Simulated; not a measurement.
(LiBr)6/(NaCl)6 rock salt (001) superlattice on LiBr, space group P4/nmm.

The geometry comes from a PBE relaxation.

```xyz
24
Lattice="3.8962 0.0000 0.0000 0.0000 3.8962 0.0000 0.0000 0.0000 33.9943" Properties=species:S:1:pos:R:3 pbc="T T T"
Li     0.0000     0.0000    -0.0498
Br     1.9481     1.9481     0.0168
Li     1.9481     1.9481     2.7608
Br     0.0000     0.0000     2.7463
Li     0.0000     0.0000     5.4980
Br     1.9481     1.9481     5.5053
Li     1.9481     1.9481     8.2630
Br     0.0000     0.0000     8.2556
Li     0.0000     0.0000    11.0002
Br     1.9481     1.9481    11.0147
Li     1.9481     1.9481    13.8108
Br     0.0000     0.0000    13.7441
Na     0.0000     0.0000    16.6729
Cl     1.9481     1.9481    16.5953
Na     1.9481     1.9481    19.5144
Cl     0.0000     0.0000    19.5347
Na     0.0000     0.0000    22.4316
Cl     1.9481     1.9481    22.4253
Na     1.9481     1.9481    25.3237
Cl     0.0000     0.0000    25.3300
Na     0.0000     0.0000    28.2409
Cl     1.9481     1.9481    28.2205
Na     1.9481     1.9481    31.0824
Cl     0.0000     0.0000    31.1600
```

Level of theory: HSE06 (plane waves to 420 eV, PAW). Scalar-relativistic, without spin–orbit coupling. Its k-point mesh 4×4×1, Fermi–Dirac width 0.01 eV. HSE06 ran on meshes of its own (4×4×1); its edges and gaps are taken over the mesh and over extra points off it, mostly where PBE has its edges.

Task: List the levels next to the gap at (0.000, 0.167, 0.000) of this cell's own (folded) zone, from the top of the valence band (the table ends after a fixed count of bands, which can cut a degenerate set).

Result: 
```tsv
band	E − E_v (eV)
v4	-0.173
v3	-0.156
v2	-0.091
v1	0.000
c1	6.121
c2	6.463
c3	6.816
c4	7.179
```
